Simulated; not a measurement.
Worked example: self-consistent single point of a (001) slab of NaCl (cut from a parent of space group no. 225; 8 atoms in the cell) in the unnamed code.

Computed with PBEsol, PAW files made with PBE (plane waves; the unnamed code).

```
CELL_PARAMETERS angstrom
      3.86645     0.00000     0.00000
     -3.86645     3.86645     0.00000
      0.00000     0.00000    20.38220
ATOMIC_POSITIONS crystal
  Cl 0.00000 0.50000 0.43146
  Cl 0.00000 0.00000 0.29437
  Cl 0.00000 0.50000 0.70562
  Cl 0.00000 0.00000 0.56854
  Na 0.00000 0.00000 0.43146
  Na 0.00000 0.50000 0.29437
  Na 0.00000 0.00000 0.70562
  Na 0.00000 0.50000 0.56854
```

Reference input (self-consistent single point, DFT, PBE, plane waves, PAW files): basis.ecutwfc = 420 eV; kpoints.mp_grid.grid = 6 6 1; hamiltonian.xc = pbe; hamiltonian.pseudopotentials = {kind: paw} (the program's default PAW files); scf.occupations.method = fermi_dirac; scf.occupations.width = 0.1 eV. This run's input differs from it in these lines:

Unnamed-code input:
```diff
@@ -19,3 +19,3 @@
 hamiltonian:
-  xc: pbe
+  xc: pbesol
   pseudopotentials: { paw: { folder: ./paw }, kind: paw }
```

Output (repeated stretches shortened):

```
SCF iter   1: F=—  HF=-10161.816231 eV  |F-HF|=—  |Δ(HF+E_count)|=         —  Δρ=2.02e-2  dr2=3.05e0  ethr=3.10e-3  ⟨swp⟩=11.6  Hψ=2053  notcnv=0
all-band conjugate gradients solve this SCF's bands
preconditioner: auto → Resta (q_TF=auto, 2.103 Å⁻¹)
SCF iter   2: F=—  HF=-10160.815495 eV  |F-HF|=—  |Δ(HF+E_count)|=    1.00e0  Δρ=7.57e-3  dr2=2.73e-1  ethr=3.10e-3  ⟨swp⟩=3.3  Hψ=723  notcnv=0  defer=21
   [... lines left out ...]
SCF iter   5: F=—  HF=-10160.800557 eV  |F-HF|=—  |Δ(HF+E_count)|=   2.41e-4  Δρ=8.23e-5  dr2=2.61e-5  ethr=2.76e-7  ⟨swp⟩=2.0  Hψ=684  notcnv=0  defer=21
SCF iter   6: F=—  HF=-10160.800699 eV  |F-HF|=—  |Δ(HF+E_count)|=   1.42e-4  Δρ=1.92e-5  dr2=8.41e-7  ethr=4.08e-8  ⟨swp⟩=2.0  Hψ=693  notcnv=0  defer=21
SCF iter   7: F=—  HF=-10160.800700 eV  |F-HF|=—  |Δ(HF+E_count)|=   1.01e-6  Δρ=5.89e-6  dr2=1.87e-7  ethr=1.56e-10  ⟨swp⟩=17.6  Hψ=2468  notcnv=0
SCF iter   8: F=-10160.800700 eV  HF=-10160.800700 eV  |F-HF|=3.28e-9  |Δ(HF+E_count)|=   5.46e-8  Δρ=1.66e-6  dr2=8.27e-9  ethr=1.56e-10  ⟨swp⟩=5.8  Hψ=1491  notcnv=0
SCF 1 converged in 8 iterations: F = -10160.800700 eV  dr2 = 8.27e-9
Free energy (F): -10160.800700 eV
Internal energy: -10160.800700 eV  (E = F + TS)
E sigma→0 (E₀):  -10160.800700 eV
Fermi energy:    0.638722 eV
--- Forces (eV/Å), atoms counted from 1 ---
  atom   1  Cl     0.00000000     0.00000000    -0.00776887
  atom   2  Cl     0.00000000     0.00000000    -0.17216254
  atom   3  Cl     0.00000000    -0.00000000     0.17216254
  atom   4  Cl     0.00000000     0.00000000     0.00776887
  atom   5  Na     0.00000000    -0.00000000    -0.01012225
  atom   6  Na     0.00000000     0.00000000     0.12118973
  atom   7  Na     0.00000000     0.00000000    -0.12118973
  atom   8  Na     0.00000000    -0.00000000     0.01012225
--- Stress (GPa, compression-positive) ---
        0.595798       0.000000       0.000000
        0.000000       0.595798       0.000000
        0.000000       0.000000       0.250966
  P = ⅓ Tr σ = 0.4809 GPa (4.809 kbar)
  The stress holds the Pulay correction. Without it, at fixed plane waves, as pw.x and ABINIT print it: P = 0.4780 GPa
```

The run converged in 8 iterations. Against the reference run the largest force goes from 0.267 to 0.172 eV/Å and the gap on the mesh goes from 5.061 to 5.040 eV.

The starting cell comes from a database of computed structures (which also holds hypothetical and non-ambient phases and stackings), without a prior relaxation at this level. The slab is cut from that crystal, and its faces are unrelaxed. Its lattice was rescaled in the plane by a random factor within 2.5 % of one. Spin polarisation is off, which suits this closed-shell ionic slab; a gap of a slab can lie between surface states.
